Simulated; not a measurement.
## NbN, response to strain

Consider NbN in the rock salt structure (space group Fm-3m, No. 225; relaxed with 0.1 eV smearing).

```yaml
crystal:
  lattice:
    - [0.00000, 2.21103, 2.21103]
    - [2.21103, 0.00000, 2.21103]
    - [2.21103, 2.21103, 0.00000]
  atoms:
    - { symbol: N, position: [0.00000, 0.00000, 0.00000] }
    - { symbol: Nb, position: [0.50000, 0.50000, 0.50000] }
```

Cartesian axes are those of the cell as printed.

Strains are applied to the cell and any free atomic positions relax; under biaxial strain the out-of-plane vector relaxes too.

The values are results of PBE, PAW, 420 eV (no spin-orbit coupling), not measurements.

Notes on the quantities. pressure: mean of the normal stresses, compression positive.

| case | pressure | volume per atom | space group |
|---|---|---|---|
| base | 0.0 GPa | 10.81 Å³ | Fm-3m (No. 225) |
| biaxial strain −4.38 %, plane normal [001], relaxed out of plane | 27.4 GPa | 10.12 Å³ | I4/mmm (No. 139) |
| biaxial strain +0.55 %, plane normal [001], relaxed out of plane | -2.5 GPa | 10.90 Å³ | I4/mmm (No. 139) |
| isotropic strain −0.67 % | ___ | 10.59 Å³ | Fm-3m (No. 225) |
| isotropic strain +1.58 % | -13.0 GPa | 11.33 Å³ | Fm-3m (No. 225) |
| uniaxial strain ε_xx = +1.98 % | -5.5 GPa | 11.02 Å³ | I4/mmm (No. 139) |

### Question
Complete the table.

### Answer

- isotropic strain −0.67 %, pressure: 6.5 GPa

No phonon test of stability was made. The final runs are not spin-polarised.
